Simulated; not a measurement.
Three (001) junctions of the cubic perovskite type, all on the lattice of KTaO3.

Plane-wave PAW runs of the program at 420 eV without spin–orbit coupling: superlattices relaxed at PBE give the line-up of the potential, and HSE06 the edges of the strained bulks, on coarser meshes and at the points of PBE's edges. Conduction edges are the lowest valleys, and lattices are PBE's, which mostly lie over measured ones. Materials are held in the type named, stable or not.

The perovskites are held untilted by symmetry.

```
junction            valence offset (eV)  conduction offset (eV)
------------------  -------------------  ----------------------
SrSnO3 less SrHfO3                -0.27                   -2.49
SrTiO3 less SrSnO3                +0.41                   +0.51
```

Question: What does the direct junction give for SrTiO3 less SrHfO3, and how well does transitivity hold?

Answer: Valence +0.21 eV and conduction -1.91 eV. The two steps sum to +0.14 eV for the valence edge, so the direct junction departs by +0.07 eV. The bulk edges cancel in the sum, so the departure lies in the three line-ups (interface dipoles, layer thickness, mesh).
